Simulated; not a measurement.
ZnCu2SnS4: response to strain

The parent structure is ZnCu₂SnS₄ (space group I-4, No. 82; a = 5.4683 Å, c = 10.9350 Å). Axes: x, y, z lie along a, b, c of the conventional cell.

Strains are applied to the cell and any free atomic positions relax.

Calculations: unnamed code, PBE, PAW, cutoff 420 eV, without spin-orbit coupling.

Candidates:
(a) uniaxial strain ε_xx = +1.50 %
(b) uniaxial strain ε_xx = +0.75 %
(c) uniaxial strain ε_xx = +3.00 %
(d) uniaxial strain ε_xx = +2.25 %

Notes on the quantities. energy relative to the base: free energy F.

Q: Order them by energy relative to the base, highest first.

A: (c) uniaxial strain ε_xx = +3.00 % (+5.1 meV/atom), (d) uniaxial strain ε_xx = +2.25 % (+2.9 meV/atom), (a) uniaxial strain ε_xx = +1.50 % (+1.3 meV/atom), (b) uniaxial strain ε_xx = +0.75 % (+0.3 meV/atom)

No phonon test of stability was made. All final runs are without spin polarisation.
